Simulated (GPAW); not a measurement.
## GPAW on TmCoC (Pmmm, 3 atoms in the cell)

No slip was planted in this input, yet its SCF did not converge at the first settings. Method: DFT LDA (Perdew-Wang 92), plane waves, GPAW PAW datasets LDA (gpaw-data 1.0.1).

The input file:

```python
from ase import Atoms
from ase.dft.kpoints import monkhorst_pack
from ase.units import GPa
from gpaw import GPAW, PW

atoms = Atoms(['Tm', 'Co', 'C'],
              cell=[[3.461140, 0.000000, 0.000000],
                    [0.000000, 3.494400, 0.000000],
                    [0.000000, 0.000000, 3.602090]],
              scaled_positions=[[0.000000, 0.000000, 0.000000],
                                [0.500000, 0.500000, 0.500000],
                                [0.500000, 0.500000, 0.000000]],
              pbc=True)

atoms.set_initial_magnetic_moments([2.0, 0.0, 0.0])

calc = GPAW(spinpol=True,
            mode=PW(900),
            xc='LDA',
            kpts=monkhorst_pack((5, 5, 5)) + [0.5 / 5, 0.5 / 5, 0.5 / 5],
            occupations={'name': 'methfessel-paxton', 'width': 0.05, 'order': 1},
            nbands=-9,
            symmetry={'symmorphic': False, 'tolerance': 0.0005},
            maxiter=150,
            txt='-')

atoms.calc = calc

energy = atoms.get_potential_energy()
print('Energy (eV):', round(energy, 6))
forces = atoms.get_forces()
print('Forces (eV/Ang):')
print(forces.round(5))
stress = atoms.get_stress()
print('Stress (GPa, Voigt):', (stress / GPa).round(4))
```

Output, abridged:

```
     iter     time        total  log10-change:  magmom
                         energy   eigst   dens
iter:   1 --:--:--   -31.799595                   +1.8382
iter:   2 --:--:--   -25.076888   -1.21  -1.13    +0.7001
iter:   3 --:--:--   -24.223049   -1.13  -1.22    +0.0663
iter:   4 --:--:--   -23.072520   -2.23  -1.24    +0.3406
iter:   5 --:--:--   -23.184020   -1.23  -1.34    -0.0536
iter:   6 --:--:--   -25.488530   -1.02  -1.52    -0.1024
iter:   7 --:--:--   -22.394645   -1.11  -1.27    -0.0791
iter:   8 --:--:--   -21.968842   -2.26  -1.64    -0.1051
iter:   9 --:--:--   -21.933754   -2.73  -1.83    -0.1194
iter:  10 --:--:--   -21.942424   -3.33  -1.93    -0.2248
iter:  11 --:--:--   -21.941602c  -3.50  -1.91    -0.2436
   [... lines left out ...]
iter: 149 --:--:--   -22.120375   -3.02  -2.21    -2.0218
iter: 150 --:--:--   -21.965510   -3.22  -2.04    -2.1619

Did not converge!

Here are some tips:

1) Make sure the geometry and spin-state is physically sound.
2) Use less aggressive density mixing.
3) Solve the eigenvalue problem more accurately at each scf-step.
4) Use a smoother distribution function for the occupation numbers.
5) Try adding more empty states.
6) Use enough k-points.
7) Don't let your structure optimization algorithm take too large steps.
8) Solve the Poisson equation more accurately.
9) Better initial guess for the wave functions.

See details here:

    https://gpaw.readthedocs.io/documentation/convergence.html
Traceback (most recent call last):
   [... frames left out ...]
gpaw.KohnShamConvergenceError: Did not converge!  See text output for help.
```

**Question.** Which changes of the SCF settings fix it?

**Answer.** This is not unique. Two separate runs converged, one with mixer.method: default → sum, the other with occupations.name: methfessel-paxton → fermi-dirac; occupations.width: 0.05 eV → 0.2 eV; occupations.order: 1 → default.

```csv
change,ending,iterations,free energy (eV/atom),net moment (μB/atom)
mixer.beta: default → 0.05; mixer.nmaxold: default → 3,not converged,150,–,–
eigensolver: default → rmm-diis,not converged,150,–,–
mixer.method: default → sum,converged,136,-7.3683,0.55
"eigensolver: default → {name: cg, niter: 2}",not converged,150,–,–
occupations.name: methfessel-paxton → fermi-dirac; occupations.width: 0.05 eV → 0.2 eV; occupations.order: 1 → default,converged,62,-7.5817,0.51
```

The free energies include the smearing term −TS, which is large for Fermi-Dirac at 0.2 eV, so the lower value of that run does not mean that it found a lower state.

The starting cell comes from a database of computed structures (which also holds hypothetical and non-ambient phases and stackings), without a prior relaxation at this level.
